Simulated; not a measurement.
Take BeS in the zinc blende structure (space group F-43m, No. 216) as the base.

Space group F-43m (No. 216); a = 4.869 Å, b = 4.869 Å, c = 4.869 Å, α = 90.00°, β = 90.00°, γ = 90.00°

| atom | site | symmetry | x | y | z |
|---|---|---|---|---|---|
| S | 4c | -43m | 0.2500 | 0.2500 | 0.2500 |
| Be | 4a | -43m | 0.0000 | 0.0000 | 0.0000 |
(The calculation used a cell of 2 atoms; values per cell refer to that cell.)

The other end (x = 1) is BePd in the zinc blende structure (space group F-43m, No. 216; a hypothetical phase, not in the database extracts checked): 15.23 Å³/atom, gap zero; this end may not be an ambient phase.

Calculations: plane-wave PAW DFT at the r2SCAN level (unnamed code 500 eV), no spin-orbit coupling.

Pd replaces a fraction x of S; each row is one arrangement (x, atoms in the cell, starting space group or random), fully relaxed.

One change was made to it. Results:

| quantity | base | after |
|---|---|---|
| band gap | 3.59 eV | zero |
| volume per atom | 14.42 Å³ | 14.38 Å³ |
| mixing energy (to 0.01 eV only: unlike meshes or grids) (against an end that may be hypothetical) | – | +0.04 eV/atom |

### Question
What was done to the base?
A. x(Pd) = 0.75, 8 atoms, I-42m
B. x(Pd) = 0.5, 4 atoms, P-4m2
C. x(Pd) = 0.667, 6 atoms, P3m1
D. x(Pd) = 0.75, 8 atoms, Pmm2
E. x(Pd) = 0.667, 6 atoms, Imm2

### Answer
C, x(Pd) = 0.667, 6 atoms, P3m1. For comparison, the mixing energy in the other runs: x(Pd) = 0.667, 6 atoms, Imm2 gives -0.02 eV/atom; x(Pd) = 0.75, 8 atoms, I-42m gives +0.15 eV/atom; x(Pd) = 0.5, 4 atoms, P-4m2 gives +0.17 eV/atom; x(Pd) = 0.75, 8 atoms, Pmm2 gives -0.01 eV/atom.

Each cell is one ordered arrangement of few atoms, which overstates ordering effects compared with a random alloy. Whether these cells are dynamically stable was not tested. The final runs are not spin-polarised. Under x(Pd) = 0.667, 6 atoms, P3m1 and x(Pd) = 0.75, 8 atoms, Pmm2 the cell changed shape so far that it is another structure. A zero or small gap of Be2PdS can be the functional's error rather than a property of the material.
